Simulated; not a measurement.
Starting structure for the (10-11) surface of alpha Ga2O3 (a metastable polymorph) in its 1x1 cell (cut with top plane O, bottom plane O), outermost plane spacing 0.38 Å in the ideal cut.

```xyz
30
Lattice="5.0578 0.0000 0.0000 2.5289 4.7701 0.0000 0.0000 0.0000 28.5000" Properties=species:S:1:pos:R:3 pbc="T T T"
O      3.2955     1.1213     8.2166
Ga     5.0578     1.8696     8.5962
O      6.5910     3.2424     9.0375
Ga     5.0578     4.6151     9.4789
O      0.7666     0.5934     9.8585
O      4.2912     2.8360    10.3016
Ga     2.5289     3.5843    10.6812
O      3.5247     0.1870    11.1225
Ga     5.0578     1.5597    11.5639
O      1.7623     2.3081    11.9435
O      3.2955     4.5506    12.3866
Ga     2.5289     0.5289    12.7661
O      4.0621     1.9016    13.2075
Ga     2.5289     3.2744    13.6489
O      5.8244     4.0227    14.0285
O      1.7623     1.4952    14.4715
Ga     5.0578     2.2436    14.8511
O      3.5247     3.6163    15.2925
Ga     2.5289     0.2190    15.7339
O      4.2912     0.9673    16.1134
O      5.8244     3.2099    16.5565
Ga     2.5289     3.9582    16.9361
O      1.5332     0.5609    17.3775
Ga     5.0578     1.9336    17.8188
O      3.2955     2.6820    18.1984
O      4.2912     0.1545    18.6415
Ga     2.5289     0.9028    19.0211
O      6.0536     2.2756    19.4625
Ga     2.5289     3.6483    19.9038
O      4.2912     4.3967    20.2834
```

The numbers are results of PBE (plane waves to 420 eV, PAW), not measurements.

Set-up: 30 atoms, Ga12O18, 12.1 Å thick at the start; mesh 6x6x1; 0.025 eV smearing; dipole correction on; all atoms relaxed; symmetry of the start imposed; no spin, no spin-orbit, no U.

Which atoms move most when this structure relaxes, how far, and what energy is gained?

the energy falls by 3.08 eV; 4 Ga–O bonds broke. Moves over a fifth of the largest (Å, atoms counted from 1):

```
atom     Δx     Δy     Δz
----  -----  -----  -----
Ga4    0.38   0.28  -0.20
Ga27  -0.38  -0.28   0.20
O5     0.29  -0.26  -0.32
O26   -0.29   0.26   0.32
O1     0.37   0.18  -0.14
O30   -0.37  -0.18   0.14
Ga2    0.13   0.00   0.27
Ga29  -0.13   0.00  -0.27
O6     0.04  -0.18   0.14
O25   -0.04   0.18  -0.14
Ga7    0.10  -0.07  -0.18
Ga24  -0.10   0.07   0.18
O3    -0.16   0.03  -0.11
O8     0.17  -0.06  -0.04
Ga9    0.02  -0.04   0.19
Ga22  -0.02   0.04  -0.19
O23   -0.17   0.06   0.04
O28    0.16  -0.03   0.11
O10    0.07  -0.09  -0.06
Ga12   0.06  -0.08  -0.06
Ga19  -0.06   0.08   0.06
O21   -0.07   0.09   0.06
```

Path of the relaxation:

```csv
step,E − E_final (eV),largest force component (eV/Å)
1,3.082,2.293
2,1.540,1.374
3,0.756,0.624
4,0.159,0.353
6,0.046,0.508
7,0.005,0.121
8,0.000,0.017
9,0.000,0.017
```
